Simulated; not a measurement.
Base system: Mg₂Sn in the cubic Laves (MgCu2 type) structure (space group Fd-3m, No. 227; a = 8.2382 Å). This cell is hypothetical: real Mg₂Sn is a semiconductor with the antifluorite structure.

All numbers come from PBEsol, no spin-orbit coupling.

Before the change:

The pressure is 0.0 GPa. The band gap is zero.

Modification: the cell is scaled by 0.9952 in all directions; the atoms relax in the strained cell.

What does the calculation give for the energy relative to the base after the change?

The energy rises by 0.6 meV/atom.

What happens to the pressure?

The pressure goes from zero to 0.6 GPa.

Predict the new band gap.

The band gap is still zero.

Stability against distortions was not tested.
